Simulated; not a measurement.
InP in the zinc blende structure: quasi-harmonic values at 300 K, zero-point motion included, from the program (plane waves, PAW) with several functionals, beside measured values. Phonon and k meshes: LDA 5×5×5 / 10×10×10; PBEsol 5×5×5 / 10×10×10; PBE 5×5×5 / 10×10×10. Dynamical quadrupoles are not included in the interpolation of the phonons between the solved wave vectors. Misses against the measured value stand in brackets.

```
quantity                           LDA          PBEsol             PBE  measured
----------------------  --------------  --------------  --------------  --------
Grüneisen parameter        0.61 (+2 %)     0.63 (+5 %)    0.73 (+22 %)      0.60
lattice constant a (Å)  5.838 (-0.5 %)  5.890 (+0.4 %)  5.974 (+1.8 %)     5.869
```

Static volumes: LDA 24.72, PBEsol 25.39, PBE 26.47 Å³/atom. The Grüneisen parameter rises with the volume in this order; LDA lies closest to the measured value, and PBE is high by 22 %. The lattice constant a rises with the volume in this order; PBEsol lies closest to the measured value, and PBE is high by 1.8 %.

These misses hold whatever the vibrational approximation and the meshes add; that part was not separated from the functional's. The source of the Grüneisen parameter states no temperature.

Measured values: Cormac Toher, Corey Oses, Jose J. Plata et al., Physical Review Materials (2017), arXiv:1611.05714; M J Lucero, T M Henderson, G E Scuseria, Journal of Physics Condensed Matter (2012), arXiv:1111.4515.

The PAW data sets were generated under PBE and serve the other functionals too.

The program is a first-principles code.
